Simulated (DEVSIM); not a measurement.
Device: abrupt In0.49Ga0.51P n-p junction, at 300 K.

Layer 1 from the left is In0.49Ga0.51P, thickness (μm) 2.30, Nd (cm⁻³) 3.2e16, τn (s) 4.8e-8, τp (s) 1.4e-9. Layer 2 from the left is In0.49Ga0.51P, thickness (μm) 56.0, Na (cm⁻³) 2.5e14, τn (s) 4.8e-8, τp (s) 4.8e-8.

Left contact: ohmic. Right contact: ohmic. Voltage is applied to the left contact. Recombination: SRH at mid-gap. Mobility is μmin + (μ − μmin)/(1 + (N/Nref)^α).

This is a model device: material constants are rounded textbook-type values typed into the input, and sizes, dopings and lifetimes were drawn at random. Values at 300 K.

In0.49Ga0.51P: gap (eV) 1.89, affinity (eV) 4, permittivity 11.8, Nc (cm⁻³) 9e17, Nv (cm⁻³) 1.3e19, μn (cm²/Vs) 1500, μp (cm²/Vs) 80, μn,min 400, μp,min 15, Nref,n 2e16, Nref,p 1.5e17, αn 0.7, αp 0.8.

DEVSIM, 1D drift-diffusion, Boltzmann statistics, complete ionisation; no tunnelling, impact ionisation, image-force lowering or self-heating.

Q: What does the simulation give for the potential step across the device at zero bias, the dark forward voltage at 1 A/cm², the largest field in the device at zero bias?

A: potential step across the device at zero bias 1.523 V; dark forward voltage at 1 A/cm² 1.941 V; largest field in the device at zero bias 13000 V/cm.
